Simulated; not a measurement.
Take YSi in the rock salt structure (space group Fm-3m, No. 225; a = 5.8150 Å; a hypothetical phase, not in the database extracts checked) as the base.

Calculations: PBE, PAW, 420 eV (scalar-relativistic without spin-orbit coupling).

For the base:

The lattice parameter a is 5.815 Å. The run was not spin-polarised, so the site moments are zero by construction.

It is then changed as follows: Tb takes the place of Y on all its sites; the structure is relaxed again.

Q: Predict the new largest site moment.

A: The largest site moment goes from zero to 6.02 μB.

Q: What happens to the lattice parameter a?

A: The lattice parameter a drops by 0.029 Å, from 5.815 Å to 5.786 Å.

The TbSi cell holds one Tb atom, so only ferromagnetic order was possible; antiferromagnetic orders were not tried. Open 4f shells without U are poorly described, and the f state was not checked. Stability against distortions was not tested. As relaxed here, TbSi is a hypothetical phase, not in the database extracts checked. Spin-polarised in the final run: TbSi; the other runs are not. An odd electron count without spin: YSi. Whether YSi would turn magnetic at this level was not tested here.
